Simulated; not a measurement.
## K3Sb, pressure series

Base system: K3Sb (space group P6_3/mmc, No. 194; a = 6.0148 Å, c = 10.6768 Å).

Cell and atoms are relaxed at each pressure.

Calculations: plane-wave PAW DFT at the PBEsol level (unnamed code 420 eV), without spin-orbit coupling.

```json
[
 {"P (GPa)": "0.31", "V (Å³/atom)": "40.884"},
 {"P (GPa)": "0.71", "V (Å³/atom)": "39.802"},
 {"P (GPa)": "1.50", "V (Å³/atom)": "38.030"},
 {"P (GPa)": "3.00", "V (Å³/atom)": "35.487"},
 {"P (GPa)": "5.00", "V (Å³/atom)": "33.039"},
 {"P (GPa)": "7.50", "V (Å³/atom)": "30.811"},
 {"P (GPa)": "10.00", "V (Å³/atom)": "29.120"}
]
```

Question: Fit a third-order Birch–Murnaghan equation of state.

Answer: Least squares on P(V) = (3B₀/2)[(V₀/V)^(7/3) − (V₀/V)^(5/3)]·[1 + (3/4)(B₀′ − 4)((V₀/V)^(2/3) − 1)] gives V₀ = 41.81 Å³/atom, B₀ = 13 GPa and B₀′ = 4.1.

Between the base and pressure 1.5 GPa the gap moves from 0.43 eV to 0.56 eV, a mean slope of 88 meV/GPa.

Spin-orbit coupling, missing from the scalar runs, can matter with Sb. Load acts through the strain it causes; cell and atoms are relaxed under it. Stability against distortions was not tested. No other phases were tried under pressure.
